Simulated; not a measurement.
Amorphous Si$_{24}$O$_{51}$Sb$_{2}$, 77 atoms at 2.45 g/cm³, one PBE-relaxed geometry, zone centre. Methods: PBE, scalar-relativistic without spin-orbit coupling; r2SCAN, scalar-relativistic without spin-orbit coupling; HSE06, scalar-relativistic without spin-orbit coupling. Plane waves to 420 eV (r2SCAN 500 eV); exact exchange is cut at the cell's faces. At PBE the levels at both edges of the gap are localised (band-tail or defect states), so the spacings below are between such states and not between spread-out band edges. The higher rungs were started with moments on some atoms, which died out.

It comes from a melt-quench run on a machine-learned potential (CHGNet), relaxed afterwards by DFT. O atoms were pushed apart under 1.9 Å during the dynamics, to hinder bonds among them. The hot cell started wider than the set density and was brought back towards it in steps. It is the lowest in DFT energy of 2 quenches. It is a model cell: composition and starting density were chosen by hand, and all elements were melted together. No dispersion term was used. Its density started from a set value of 2.45 and ended at 2.45 g/cm³. The simulated quench (nominally 480 K/ps over its main leg) is rapid and tends to freeze in more defects than a deposited or slowly cooled glass has. One small periodic cell is one sample of the glass; other quenches scatter about these values. The volume was held where the preparation left it, at a PBE pressure of 0.8 GPa. Stress components on the final sampling reach 2.0 GPa.

The relaxation ran on the zone centre alone. At PBE the level gap is 3.49 eV on a 2×2×2 Γ-centred mesh, and the spacing at the zone centre alone 3.56 eV.

Question: What zone-centre spacing does r2SCAN give, roughly?

Answer: 3.97 eV (+0.41 eV against PBE).

Question: What zone-centre spacing does HSE06 give, roughly?

Answer: 4.78 eV (+1.22 eV against PBE).

The highest filled and the lowest empty state spread over these numbers of atoms (participation numbers): PBE: 6.3 and 8.0; r2SCAN: 5.9 and 8.0; HSE06: 5.6 and 8.0.
